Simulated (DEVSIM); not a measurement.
Structure: Ni/Ta2O5/SiO2/p-Si capacitor, at 300 K.

```tsv
layer (left to right)	material	thickness (nm)	Na (cm⁻³)
1	Ta2O5	19.0	-
2	SiO2	1.40	-
3	Si	11000	2.5e15
```

Metal gate on the left, work function 5.1 eV. Fixed charge at the semiconductor interface 1.9e10 cm⁻² (in units of +e); no interface traps.

Constants are typed, rounded textbook-type inputs, not results; the design itself was drawn at random and stands for no fabricated device. Values at 300 K.

| parameter | Ta2O5 | SiO2 | Si |
|---|---|---|---|
| gap (eV) | 4.4 | 9 | 1.124 |
| affinity (eV) | 3.3 | 0.9 | 4.05 |
| permittivity | 24 | 3.9 | 11.7 |
| Nc (cm⁻³) | - | - | 2.86e19 |
| Nv (cm⁻³) | - | - | 3.1e19 |

DEVSIM, 1D Poisson equation in equilibrium, Boltzmann statistics, complete ionisation; no quantum confinement or tunnelling. Metal contacts follow the ideal Schottky-Mott rule: no Fermi-level pinning, no interface dipoles.

The interface trap density was swept, all else fixed.

```json
[
 {"interface trap density (cm^-2 eV^-1)": "0", "minimum of the low-frequency capacitance (μF/cm²)": "0.0203", "threshold voltage (band bending 2φF) (V)": "0.83", "flat-band voltage (V)": "0.17"},
 {"interface trap density (cm^-2 eV^-1)": "1e10", "minimum of the low-frequency capacitance (μF/cm²)": "0.0218", "threshold voltage (band bending 2φF) (V)": "0.83", "flat-band voltage (V)": "0.17"},
 {"interface trap density (cm^-2 eV^-1)": "1e11", "minimum of the low-frequency capacitance (μF/cm²)": "0.0352", "threshold voltage (band bending 2φF) (V)": "0.84", "flat-band voltage (V)": "0.16"},
 {"interface trap density (cm^-2 eV^-1)": "3e11", "minimum of the low-frequency capacitance (μF/cm²)": "(withheld)", "threshold voltage (band bending 2φF) (V)": "(withheld)", "flat-band voltage (V)": "0.15"},
 {"interface trap density (cm^-2 eV^-1)": "1e12", "minimum of the low-frequency capacitance (μF/cm²)": "0.146", "threshold voltage (band bending 2φF) (V)": "0.90", "flat-band voltage (V)": "0.10"},
 {"interface trap density (cm^-2 eV^-1)": "2e12", "minimum of the low-frequency capacitance (μF/cm²)": "0.236", "threshold voltage (band bending 2φF) (V)": "0.97", "flat-band voltage (V)": "0.03"}
]
```

What belongs in the gaps?


- 3e11, minimum of the low-frequency capacitance (μF/cm²): 0.0634
- 3e11, threshold voltage (band bending 2φF) (V): 0.85
